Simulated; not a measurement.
Results of PBE (PAW) for rutile IrO2.

A relaxed, unreconstructed slab of the (100) face has 18 atoms, two equal faces of 14.403 Å² each and an energy of -78402.3908 eV. A bulk cell of 6 atoms with the same orientation and in-plane k mesh has -26135.2791 eV. Energies are extrapolated to zero smearing.

Run with plane-wave cutoff 500 eV, 10×14×1 k mesh (along the axes of the cell as run), Fermi–Dirac smearing 0.05 eV, scalar-relativistic PAW data made under PBE.

Worked out: γ = (E_slab − N E_bulk per atom)/2A = [-78402.3908 − 18 × (-26135.2791/6)]/(2 × 14.403) = 0.1196 eV/Å². With 16.022 J/m² per eV/Å² this is 1.92 J/m², or 1.72 eV per surface cell and face.

The program is a first-principles code.
